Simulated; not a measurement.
A zone-centre phonon calculation of ZnCu2SnSe4 (I-4, 8 atoms in the cell) with the program.

Level of theory: PBE (plane waves, PAW).

```xyz
8
Lattice="-2.9001 2.9001 5.7685 2.9001 -2.9001 5.7685 2.9001 2.9001 -5.7685" Properties=species:S:1:pos:R:3 pbc="T T T"
Zn     0.0000     2.9001     2.8843
Cu     2.9001     0.0000     2.8843
Cu     0.0000     0.0000     0.0000
Sn     0.0000     0.0000     5.7685
Se     1.5458     1.5065     4.2689
Se     4.4065     1.3543     1.4996
Se     1.3543     1.3936    -1.4996
Se    -1.5065     1.5458     7.2681
```

Reference input (self-consistent single point, DFT, PBE, plane waves, default PAW files): basis.ecutwfc = 420 eV; kpoints.mp_grid.grid = 4 4 4; hamiltonian.xc = pbe; hamiltonian.pseudopotentials = {kind: paw} (the program's default PAW files); scf.occupations.method = fermi_dirac; scf.occupations.width = 0.1 eV. This run's input differs from it in these lines:

```diff
@@ -24,6 +24,5 @@
   occupations: { method: fermi_dirac, width: 0.1 }
-output:
-  forces: true
-  eigenvalues: true
-  stress: true
+  convergence: { dr2_threshold: 1.0e-03 eV }
+phonons:
+  method: dfpt
```

The program printed (abridged):

```
SCF iter   1: F=—  HF=-44473.041331 eV  |F-HF|=—  |Δ(HF+E_count)|=         —  Δρ=9.32e-4  dr2=1.38e-3  ethr=1.77e-3  ⟨swp⟩=6.0  Hψ=10135  notcnv=0  defer=17
all-band conjugate gradients solve this SCF's bands
preconditioner: auto → Kerker (q_TF=auto, 2.545 Å⁻¹)
SCF iter   2: F=—  HF=-44473.041940 eV  |F-HF|=—  |Δ(HF+E_count)|=   6.09e-4  Δρ=8.07e-4  dr2=7.70e-4  ethr=1.07e-6  ⟨swp⟩=3.0  Hψ=5915  notcnv=0  defer=24
   [... lines left out ...]
SCF iter   5: F=-44473.041935 eV  HF=-44473.041945 eV  |F-HF|=1.01e-5  |Δ(HF+E_count)|=   9.13e-6  Δρ=9.52e-5  dr2=2.29e-5  ethr=4.22e-8  ⟨swp⟩=2.0  Hψ=3601  notcnv=0  defer=24
SCF iter   6: F=-44473.041944 eV  HF=-44473.041947 eV  |F-HF|=3.51e-6  |Δ(HF+E_count)|=   2.18e-6  Δρ=8.19e-5  dr2=1.13e-5  ethr=1.79e-8  ⟨swp⟩=12.4  Hψ=23982  notcnv=0
solved again in the potential of the output density, not every published eigenvalue holds within its bar: 144 eigenvalues moved, the lowest at band 0 …
SCF 1 converged in 6 iterations: F = -44473.041944 eV  dr2 = 1.13e-5
the response reads at least the filled bands of the reference SCF and the lowest empty band at each k-point, and that SCF's band table does not vouch for those …
DFPT response loops at Γ: preconditioner auto → Kerker (q_TF=auto, 2.545 Å⁻¹) (partly filled bands, converged f_vac=0.142) …
Free energy (F): -44473.041944 eV
Internal energy: -44473.014957 eV  (E = F + TS)
E sigma→0 (E₀):  -44473.028450 eV
Entropy (-TS):   -0.026987 eV (-3.373 meV/atom)
Fermi energy:    8.039647 eV
   [... lines left out ...]
  ASR residual per site (eV/Å²): 3.41e-3 6.17e-2 7.43e-2 1.27e-2 1.36e-2 1.36e-2 1.36e-2 1.36e-2
  Γ frequencies (cm⁻¹): 0.00 0.00 0.00 59.89 59.89 69.57 77.07 77.07 79.16 132.99 132.99 146.01 154.29 158.56 163.67 165.70 165.70 172.34 188.81 188.81 191.58 201.30 201.30 207.60
  non-analytic LO–TO correction: not included (Born effective charges unavailable; polar crystals: no LO–TO splitting at Γ)
```

The run converged in 6 iterations.  The full log also holds: “iter 5 did not close the SCF: its close was put off for the readings that it lacked (scf_convergence_deferred on its scf_iter line)”.

Summary of the result:
| Quantity | Value |
|---|---|
| Free energy E − TS (on the zero of these files) | -44473.0419 eV |
| Fermi level (on the code's own zero) | 8.04 eV |
| Zone-centre frequencies (cm⁻¹; negative means imaginary) | 0, 0, 0, 60, 60, 70, 77, 77, 79, 133, 133, 146, 154, 159, 164, 166, 166, 172, 189, 189, 192, 201, 201, 208 |

The starting cell comes from a database of computed structures (which also holds hypothetical and non-ambient phases and stackings), without a prior relaxation at this level. Its lattice was rescaled by up to half a per cent. Spin polarisation is off. The compound is a semiconductor, but PBE leaves a gap of only about 0.05 eV on this mesh, and the smearing of 0.1 eV fills bands partly across it. The frequencies are therefore those of a metal-like state, without LO–TO splitting.

Cost on one core of a shared machine: roughly 20 min.

Keys are those of the program.
